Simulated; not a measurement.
```xyz
24
Lattice="14.0000 0.0000 0.0000 0.0000 14.0000 0.0000 0.0000 0.0000 16.0399" Properties=species:S:1:pos:R:3 pbc="T T T"
Na     5.7115     5.7115     0.0000
Cl     5.5251     5.5251     2.6733
Na     5.7115     5.7115     5.3466
Cl     5.5251     5.5251     8.0199
Na     5.7115     5.7115    10.6932
Cl     5.5251     5.5251    13.3666
Cl     5.5251     8.4749     0.0000
Na     5.7115     8.2885     2.6733
Cl     5.5251     8.4749     5.3466
Na     5.7115     8.2885     8.0199
Cl     5.5251     8.4749    10.6932
Na     5.7115     8.2885    13.3666
Cl     8.4749     5.5251     0.0000
Na     8.2885     5.7115     2.6733
Cl     8.4749     5.5251     5.3466
Na     8.2885     5.7115     8.0199
Cl     8.4749     5.5251    10.6932
Na     8.2885     5.7115    13.3666
Na     8.2885     8.2885     0.0000
Cl     8.4749     8.4749     2.6733
Na     8.2885     8.2885     5.3466
Cl     8.4749     8.4749     8.0199
Na     8.2885     8.2885    10.6932
Cl     8.4749     8.4749    13.3666
```

Computed with PBE (plane waves to 420 eV, PAW). Mesh 1×1×2. No spin polarisation. It repeats along c; a and b span vacuum. A hypothetical model. Symmetry holds its shape; lower forms weren't sought. The cell repeats the same eight-atom unit three times along c, so its bands are folded.

Task: Tabulate the two highest filled and two lowest empty levels along the axis, from the valence top.

Result: 
```json
[
 {"k (2π/c)": "0.000", "v2 (eV)": "-0.11", "v1 (eV)": "0.00", "c1 (eV)": "5.16", "c2 (eV)": "–"},
 {"k (2π/c)": "0.042", "v2 (eV)": "-0.11", "v1 (eV)": "0.00", "c1 (eV)": "5.16", "c2 (eV)": "–"},
 {"k (2π/c)": "0.083", "v2 (eV)": "-0.11", "v1 (eV)": "0.00", "c1 (eV)": "5.17", "c2 (eV)": "–"},
 {"k (2π/c)": "0.125", "v2 (eV)": "-0.11", "v1 (eV)": "0.00", "c1 (eV)": "5.17", "c2 (eV)": "–"},
 {"k (2π/c)": "0.167", "v2 (eV)": "-0.11", "v1 (eV)": "-0.01", "c1 (eV)": "5.19", "c2 (eV)": "5.78"},
 {"k (2π/c)": "0.208", "v2 (eV)": "-0.11", "v1 (eV)": "-0.01", "c1 (eV)": "5.20", "c2 (eV)": "5.72"},
 {"k (2π/c)": "0.250", "v2 (eV)": "-0.11", "v1 (eV)": "-0.01", "c1 (eV)": "5.22", "c2 (eV)": "5.67"},
 {"k (2π/c)": "0.292", "v2 (eV)": "-0.10", "v1 (eV)": "-0.02", "c1 (eV)": "5.24", "c2 (eV)": "5.62"},
 {"k (2π/c)": "0.333", "v2 (eV)": "-0.09", "v1 (eV)": "-0.02", "c1 (eV)": "5.27", "c2 (eV)": "5.57"},
 {"k (2π/c)": "0.375", "v2 (eV)": "-0.08", "v1 (eV)": "-0.03", "c1 (eV)": "5.30", "c2 (eV)": "5.53"},
 {"k (2π/c)": "0.417", "v2 (eV)": "-0.07", "v1 (eV)": "-0.04", "c1 (eV)": "5.33", "c2 (eV)": "5.48"},
 {"k (2π/c)": "0.458", "v2 (eV)": "-0.06", "v1 (eV)": "-0.04", "c1 (eV)": "5.36", "c2 (eV)": "5.44"},
 {"k (2π/c)": "0.500", "v2 (eV)": "-0.05", "v1 (eV)": "-0.05", "c1 (eV)": "5.40", "c2 (eV)": "5.40"}
]
```
A dash stands for levels within 1 eV of the vacuum level or above it.
